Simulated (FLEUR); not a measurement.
Input and output of a self-consistent single point for InF3 (R-3c, 8 atoms in the cell) (FLEUR).

Level of theory: PBEsol, all-electron FLAPW (FLEUR), scalar-relativistic valence.

```yaml
crystal:
  lattice:
    - [2.60214, 1.50235, 4.90751]
    - [-2.60214, 1.50235, 4.90751]
    - [0.00000, -3.00469, 4.90751]
  atoms:
    - { symbol: In, position: [0.50000, 0.50000, 0.50000] }
    - { symbol: In, position: [0.00000, 0.00000, 0.00000] }
    - { symbol: F, position: [0.39571, 0.75000, 0.10429] }
    - { symbol: F, position: [0.60429, 0.25000, 0.89571] }
    - { symbol: F, position: [0.10429, 0.39571, 0.75000] }
    - { symbol: F, position: [0.89571, 0.60429, 0.25000] }
    - { symbol: F, position: [0.75000, 0.10429, 0.39571] }
    - { symbol: F, position: [0.25000, 0.89571, 0.60429] }
```

Reference input (self-consistent single point, DFT, LDA (Perdew-Zunger), all-electron FLAPW (FLEUR), scalar-relativistic valence): Kmax = 4.6 1/bohr; GmaxXC = 13.8 1/bohr; xcFunctional = pz; jspins = 1; l_soc = F; mode = hist; fermiSmearingEnergy = 0.00183747 Htr; mesh (inpgen div1-3) = 5 5 5; inpgen gamma flag = false; Gmax = 13.8 1/bohr; numbands = 0; maxIterBroyd = 15. This run's input differs from it in these lines:

```diff
@@ -20,3 +20,3 @@
 &comp jspins=1 /
-&exco xctyp='pz' /
+&exco xctyp='PBEs' /
 &kpt div1=5 div2=5 div3=5 /
@@ -33,3 +33,3 @@
       <coreElectrons ctail="T" frcor="F" kcrel="0" coretail_lmax="0"/>
-      <xcFunctional name="pz" relativisticCorrections="F"/>
+      <xcFunctional name="PBEs" relativisticCorrections="F"/>
       <magnetism jspins="1"/>
```

Log, with long lists cut:

```
 Iteration:     1   Distance:      14.76978688 me/bohr^3
 Iteration:     2   Distance:      13.04401020 me/bohr^3
 Iteration:     3   Distance:       7.31195628 me/bohr^3
 Iteration:     4   Distance:       4.68763733 me/bohr^3
 Iteration:     5   Distance:       1.98830155 me/bohr^3
   [... 8 lines left out ...]
 Iteration:    14   Distance:       0.00012485 me/bohr^3
 Iteration:    15   Distance:       0.00002261 me/bohr^3
 Iteration:    16   Distance:       0.00001950 me/bohr^3
 Iteration:    17   Distance:       0.00000888 me/bohr^3
 Reset of history
 Run finished successfully
 Stop message:
   Structural relaxation: new displacements generated

[file out, last iteration]
             iter=     18
[...]
          total density-effective poten   -2.0338590606E+04
          total charge density-energy d   -3.7531377493E+02
 Updated energy parameters for spin:           1
[...]
 fermi energy and band-weighting factors:

[...]
FERMIE:
          first approx. to ef    (T=0)  :  -0.013652 htr   (energy of the highest occ. eigenvalue)
          number of occ. states  (T=0)  :        646
          first approx. to seigv (T=0)  : -18.928492 htr
          sum of weights of occ. states :  34.000000
          sum of semicore charge        :   0.000000 e
FERHIS:  Fermi-Energy by histogram:
          bandgap                     :   0.155893 htr
   [... lines left out ...]
          charge neutrality (T=0)     :   0.000000    (zero if the highest occ. eigenvalue is "entirely" occupied)
 Direct bandgap for spin            1 :   0.15600334065286256       Htr
 ---->    free energy=                    -12358.9794459015 htr
   [... lines left out ...]
      extrapolation for T->0
 ---->    total electron energy=          -12358.9794459015 htr
 ***** TOTAL FORCES ON ATOMS *****
 TOTAL FORCE FOR ATOM TYPE=  1  X=  0.000   Y=  0.000   Z= 13.911
                       FX_TOT= 0.000000 FY_TOT= 0.000000 FZ_TOT= 0.000000
 TOTAL FORCE FOR ATOM TYPE=  2  X=  3.175   Y= -0.178   Z=  2.318
                       FX_TOT=-0.001131 FY_TOT=-0.001958 FZ_TOT= 0.000000
```

The run converged in 17 iterations. FLEUR gives forces in its relaxation mode, with a further iteration, so its stop message speaks of a relaxation. Against the reference run the gap on the mesh goes from 4.077 to 4.242 eV.

The starting cell comes from a database of computed structures (which also holds hypothetical and non-ambient phases and stackings), without a prior relaxation at this level. Values depend on the basis (sphere radii, cutoffs, local orbitals), which need not be converged.

Cost on one core of a shared machine: roughly 5 min.
